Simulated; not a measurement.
## A computed series for AlAs: response to strain

Base system: AlAs in the zinc blende structure (space group F-43m, No. 216; a = 5.677 Å). Axes: x, y, z lie along the cube axes.

Strains are applied to the cell and any free atomic positions relax; under biaxial strain the out-of-plane vector relaxes too; under stress the whole cell relaxes.

All numbers come from an electronic-structure code, r2SCAN, PAW, cutoff 500 eV, without spin-orbit coupling, earlier PAW set.

Notes on the quantities. energy relative to the base: free energy F; pressure: mean of the normal stresses, compression positive.

| case | gap character | energy relative to the base | band gap | electron mass | pressure |
|---|---|---|---|---|---|
| base | indirect, Γ → X | 0 meV/atom | 1.81 eV | 0.82 mₑ along k, 0.24 mₑ across (at X) | 0.00 GPa |
| biaxial strain +1.20 %, plane normal [001], relaxed out of plane | indirect, Γ → M | +2.4 meV/atom | 1.68 eV | 0.86 mₑ along k, 0.25 mₑ across (at X) | -0.92 GPa |
| isotropic strain −4.93 % | indirect, Γ → X | +139 meV/atom | 1.54 eV | 0.70 mₑ along k, 0.22 mₑ across (at X) | 15.77 GPa |
| isotropic strain +1.63 % | indirect, Γ → X | +12 meV/atom | 1.88 eV | 0.88 mₑ along k, 0.24 mₑ across (at X) | -3.33 GPa |
| isotropic strain +1.67 % | indirect, Γ → X | +13 meV/atom | 1.88 eV | 0.88 mₑ along k, 0.24 mₑ across (at X) | -3.40 GPa |
| uniaxial strain ε_xx = −1.28 % | indirect, Γ → M | +1.4 meV/atom | 1.71 eV | 0.81 mₑ along k, 0.24 mₑ across (at X) | 1.00 GPa |
| uniaxial strain ε_yy = −0.81 % | indirect, Γ → M | +0.5 meV/atom | 1.75 eV | 0.82 mₑ along k, 0.24 mₑ across (at X) | 0.62 GPa |
| tensor shear ε_yz = +2.77 % | indirect, Γ → X | +13 meV/atom | 1.40 eV | – | 0.06 GPa |
| uniaxial stress, 3 GPa tension along z | indirect, Γ → X | +7.1 meV/atom | 1.68 eV | 0.86 mₑ along k, 0.25 mₑ across (at X) | – |
| tensor shear ε_xy = +1.77 % | indirect, Γ → X | +5.2 meV/atom | 1.58 eV | – | 0.02 GPa |

Masses are band curvatures over ±0.01 Å⁻¹ around the edge. Along k means along the line from Γ to the band edge. Stability under load was not tested beyond the relaxation. k-point labels follow each cell's own Brillouin zone.
